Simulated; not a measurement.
An input (Kohn–Sham DFT with the r2SCAN functional, run with PAW and 500 eV plane waves, no SOC, earlier PAW set):

Input:
```yaml
crystal:
  lattice:
    - [3.9749838804, 0, 0]
    - [0, 4.0318261499, 0]
    - [0, 0, 4.1102112401]
  atoms:
    - { symbol: Nb, position: [0.5, 0.5, 0.4527459389] }
    - { symbol: K, position: [0, 0, 0.9355108965] }
    - { symbol: O, position: [0.5, 0.5, 0.9012463427] }
    - { symbol: O, position: [0.5, 0, 0.4082484109] }
    - { symbol: O, position: [0, 0.5, 0.4082484109] }
basis: { ecutwfc: 500, ecutrho_ratio: 4, xc_grid: 4, fft_grid_basis: typed }
kpoints: { mp_grid: { grid: [8, 8, 8] } }
hamiltonian:
  xc: r2scan
  dispersion: none
  pseudopotentials: { paw: { folder: ./paw }, kind: paw }
scf: { occupations: { method: fermi_dirac, width: 0.05 }, convergence: { dr2_threshold: 0.0000000005 } }
relax: { f_tol: 0.005, max_steps: 50 }
output: { forces: true, stress: true }
checkpoint: { write: state.ck, write_every: 1000 }
```

### Question
Which symmetry and how many k-points will the program report, and about how many plane waves at Γ?

### Answer
Space group Pmm2 (ITA 25) with 4 operations, k-points 125 of 512, and 1695 plane waves at Γ.

### Question
And the final pressure?

### Answer
-2.44 GPa (compression positive).

The cells carry an imposed strain or load. Whether these cells are dynamically stable was not tested. The cell was made from KNbO3 (space group P4mm, No. 99) by this change: uniaxial strain ε_yy = +1.43 %. This is not the structure that KNbO3 has at room temperature and ambient pressure.
